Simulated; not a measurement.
**Response to strain in AlSb**

The parent structure is AlSb in the zinc blende structure (space group F-43m, No. 216).

```
CELL_PARAMETERS angstrom
      0.00000     3.08862     3.08862
      3.08862     0.00000     3.08862
      3.08862     3.08862     0.00000
ATOMIC_POSITIONS crystal
  Sb 0.75000 0.75000 0.75000
  Al 0.00000 0.00000 0.00000
```

Cartesian axes are those of the cell as printed.

Strains are applied to the cell and any free atomic positions relax; under biaxial strain the out-of-plane vector relaxes too.

Levels (PAW): r2SCAN (500 eV, no spin-orbit coupling); HSE06 (420 eV, no SOC).

Band gaps by level, all at the geometries relaxed with r2SCAN:

```csv
case,r2SCAN,HSE06
base,1.51 eV,1.78 eV
"biaxial strain +0.66 %, plane normal [001], relaxed out of plane",1.41 eV,1.68 eV
"biaxial strain −1.59 %, plane normal [110], relaxed out of plane",1.24 eV,1.52 eV
"biaxial strain +0.63 %, plane normal [111], relaxed out of plane",1.46 eV,1.73 eV
```

Single points use the geometry relaxed with r2SCAN. HSE06 was sampled on its mesh, a few special points and the semilocal edge points, so its gap is an upper bound. With Sb present, leaving out spin-orbit coupling can change the band edges. Whether these cells are dynamically stable was not tested.
